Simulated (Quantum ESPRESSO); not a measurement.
A working input for a Quantum ESPRESSO build without libxc, for CdS (P6_3mc, 12 atoms in the cell) (DFT, revPBE, plane waves, GBRV 1.5 ultrasoft (PBE) pseudopotentials):

```fortran
&control
   calculation = 'scf'
   prefix = 'cds'
   outdir = './out'
   pseudo_dir = './'
   tprnfor = .true.
   tstress = .true.
/
&system
   ibrav = 4
   celldm(1) = 7.7563046034
   celldm(3) = 4.906958231158
   nat = 12
   ntyp = 2
   ecutwfc = 40
   ecutrho = 200
   occupations = 'smearing'
   smearing = 'gauss'
   degauss = 0.0073499
   input_dft = 'revpbe'
/
&electrons
   conv_thr = 1.0e-11
   mixing_beta = 0.5
/
ATOMIC_SPECIES
Cd   112.4140  cd_pbe_v1.uspp.F.UPF
S     32.0600  s_pbe_v1.4.uspp.F.UPF
ATOMIC_POSITIONS alat
Cd    0.0000000000    0.0000000000    0.0000000000
Cd    0.0000000000    0.0000000000    2.4534791156
Cd    0.5000000000    0.2886751346    4.0887229461
Cd    0.0000000000    0.5773502692    1.6352438305
Cd    0.5000000000    0.2886751346    0.8170085455
Cd    0.0000000000    0.5773502692    3.2704876611
S     0.0000000000    0.0000000000    4.2916256690
S     0.0000000000    0.0000000000    1.8381465534
S     0.5000000000    0.2886751346    3.4733903839
S     0.0000000000    0.5773502692    1.0199112684
S     0.5000000000    0.2886751346    0.2036387666
S     0.0000000000    0.5773502692    2.6571178822
K_POINTS automatic
4 4 1  0 0 0
```

The run converged in 14 iterations: free energy E − TS -11346.0430 eV; top of the valence band (on the code's own zero) 5.89 eV; gap on the k-point mesh 1.30 eV; pressure 5.54 GPa; largest force (vector length) 0.074 eV/Å. Each of these slips is then made, one at a time:

(1)
```diff
-   input_dft = 'revpbe'
+   input_dft = 'tb09'
```

(2)
```diff
-   calculation = 'scf'
+   calculation = 'static'
```

Task: Predict the outcome of each change.

Result: 
(1) A functional that needs a library missing from this build. The program stopped before any SCF iteration.
```
Error in routine set_dft_from_name (2):
libxc needed for this functional
```

(2) A value that the program does not know. The program stopped before any SCF iteration.
```
Error in routine  control_checkin (1):
calculation "static" not allowed
```

The starting cell was generated: these elements placed on a structure prototype, without a prior relaxation; it need not be a known phase or ordering of this composition. Its lattice was rescaled by a random factor within 2.5 % of one. In the base run, with a pressure of about 6 GPa the cell is away from its equilibrium volume at this level.

Left out of this page: 3 runs of the series outside the window shown, repeating another row's setting, or not comparable.
